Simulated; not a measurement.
# Defect calculation: V_Mo+Os_Mo in bcc Mo

The numbers are results of PBE, PAW (plane waves to 420 eV), not measurements. Details: 54-site cell; 4×4×4 shifted k-points; start: the Mo site; Mo 2.74 Å away; energies good to tenths of an eV; the relaxation kept the symmetry of the starting site; relaxed from one start, so a lower configuration may exist.

Neighbours after relaxation, in Å: of the emptied site: Mo 2.70, Mo 2.70, Mo 2.70, Mo 2.72, Mo 2.72, Mo 2.72, Mo 2.72, Os 2.76 (the shell may go on); of the Os atom: Mo 2.70, Mo 2.72, Mo 2.72, Mo 2.72, Mo 2.74, Mo 2.74, Mo 2.74.

Formation energies E_f are those of the neutral cell. Chemical conditions: host crystal and elements as references (Δμ(Mo) = 0.00 eV, Δμ(Os) = 0.00 eV; Os taken from its element, since no compound that bounds it was computed at this level; only phases computed here count, gases as isolated molecules at 0 K). Reference phases: Mo: bcc Mo, Os: hcp Os.

The name describes the start; the neighbours show where the atoms ended.

```tsv
charge	moment (μB)	point group	largest move off a lattice site (Å)	E_f, host crystal and elements as references (eV)
0	not spin-polarised	C3v	0.04	3.11
```

Point groups are those of the whole cell at tolerances of 0.03 and 0.1 Å ("near" where only the looser one holds); none is given for unsettled states.

All states together cost around 60 core-minutes (rough).
